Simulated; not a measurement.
Unnamed-code run on a sheet of TiS2 (3 atoms in the cell): self-consistent single point.

Method of the run: PBE, PAW files (plane waves; the unnamed code).

```
TiS2
1.0
    3.39088     0.00000     0.00000
   -1.69544     2.93659     0.00000
    0.00000     0.00000    16.78371
Ti S
1 2
Direct
  0.00000   0.00000   0.50000
  0.33333   0.66667   0.58293
  0.66667   0.33333   0.41707
```

Reference input (self-consistent single point, DFT, PBE, plane waves, PAW files): basis.ecutwfc = 30.9 Ry; kpoints.mp_grid.grid = 9 9 1; hamiltonian.xc = pbe; hamiltonian.pseudopotentials = {kind: paw} (the program's default PAW files); scf.occupations.method = cold; scf.occupations.width = 0.0073 Ry. This run's input differs from it in these lines:

Unnamed-code input:
```diff
@@ -18,3 +18,3 @@
 scf:
-  occupations: { method: cold, width: 0.0073 Ry }
+  occupations: { method: methfessel_paxton, width: 0.022 Ry }
 output:
```

Output, abridged:

```
SCF iter   1: F=—  HF=-4308.602089 eV  |F-HF|=—  |Δ(HF+E_count)|=         —  Δρ=4.21e-2  dr2=3.81e0  ethr=3.10e-3  ⟨swp⟩=9.2  Hψ=1421  notcnv=0
all-band conjugate gradients solve this SCF's bands
preconditioner: auto → none
SCF iter   2: F=—  HF=-4309.168868 eV  |F-HF|=—  |Δ(HF+E_count)|=   5.67e-1  S|Δr|=    0.00e0  Δρ=7.91e-2  dr2=1.90e1  ethr=3.10e-3  ⟨swp⟩=3.9  Hψ=608  notcnv=0  recentre
   [... lines left out ...]
SCF iter   6: F=—  HF=-4307.668639 eV  |F-HF|=—  |Δ(HF+E_count)|=   4.62e-5  S|Δr|=    0.00e0  Δρ=1.19e-4  dr2=2.53e-5  ethr=2.78e-6  ⟨swp⟩=2.9  Hψ=398  notcnv=0
SCF iter   7: F=—  HF=-4307.668604 eV  |F-HF|=—  |Δ(HF+E_count)|=   3.48e-5  S|Δr|=    0.00e0  Δρ=2.37e-5  dr2=7.08e-7  ethr=1.06e-7  ⟨swp⟩=2.2  Hψ=275  notcnv=0
SCF iter   8: F=-4307.668605 eV  HF=-4307.668605 eV  |F-HF|=1.91e-8  |Δ(HF+E_count)|=   1.00e-6  S|Δr|=    0.00e0  Δρ=3.83e-6  dr2=2.93e-8  ethr=4.17e-10  ⟨swp⟩=9.5  Hψ=1180  notcnv=0
SCF 1 converged in 8 iterations: F = -4307.668605 eV  dr2 = 2.93e-8
Stability not checked (fill_not_monotonic)
Free energy (F): -4307.668605 eV
Internal energy: -4307.672947 eV  (E = F + TS)
E sigma→0 (E₀):  -4307.669691 eV
Entropy (-TS):   0.004342 eV (1.447 meV/atom)
Fermi energy:    -1.094405 eV
--- Forces (eV/Å), atoms counted from 1 ---
  atom   1  Ti     0.00000000     0.00000000     0.00000000
  atom   2  S      0.00000000    -0.00000000     0.49068412
  atom   3  S     -0.00000000     0.00000000    -0.49068412
--- Stress (GPa, compression-positive) ---
        1.002457       0.000000      -0.000000
        0.000000       1.002457       0.000000
       -0.000000       0.000000       1.309555
  P = ⅓ Tr σ = 1.1048 GPa (11.048 kbar)
  The stress holds the Pulay correction. Without it, at fixed plane waves, as pw.x and ABINIT print it: P = 1.0944 GPa
```

The run converged in 8 iterations. Against the reference run the free energy is nearly the same (within 1 meV/atom) and the largest force goes from 0.475 to 0.491 eV/Å.

The starting cell was generated: these elements placed on a structure prototype, without a prior relaxation; it need not be a known phase or ordering of this composition. Its lattice was rescaled in the plane by a random factor within 2.5 % of one. Spin polarisation is off, so a magnetic state, if there is one, cannot be reached.
